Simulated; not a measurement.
# What tensor shear ε_xz = +2.00 % does to ZnSiP2

The parent structure is ZnSiP$_{2}$ in the chalcopyrite structure (space group I-42d, No. 122; a = 5.353 Å, c = 10.445 Å). Axes: x, y, z lie along a, b, c of the conventional cell.

It is then changed as follows: a pure shear with ε_xz = ε_zx = 0.0200; the atoms relax in the strained cell.

The values are results of Kohn–Sham DFT with the PBEsol functional, run with PAW and 420 eV plane waves, scalar-relativistic without spin-orbit coupling, not measurements. Settings: 9×9×9 k-points, 0.05 eV Fermi–Dirac smearing.

* **Space group**: C2 (No. 5) (base I-42d (No. 122))
* **Shortest interatomic distance**: 2.242 Å (base 2.255 Å)
* **Energy relative to the base (free energy F)**: +6.7 meV/atom
* **Pressure (mean of the normal stresses, compression positive)**: 0.04 GPa (base 0.00 GPa)
* **Band gap**: 1.01 eV (base 1.16 eV)
* **Smallest direct gap**: 1.03 eV (base 1.16 eV)
* **Valence-band top at Γ (three highest levels, from the VBM)**: 0.00, -0.27, -0.37 eV (base 0.00, -0.12, -0.12 eV)
* **Stress (xx, yy, zz, yz, xz, xy; compression positive)**: (0.06, -0.01, 0.06, 0.00, -2.87, 0.00) GPa

Cost of the whole job for the changed cell (relaxation, final SCF and bands): roughly 8 core-minutes.

No phonon test of stability was made.
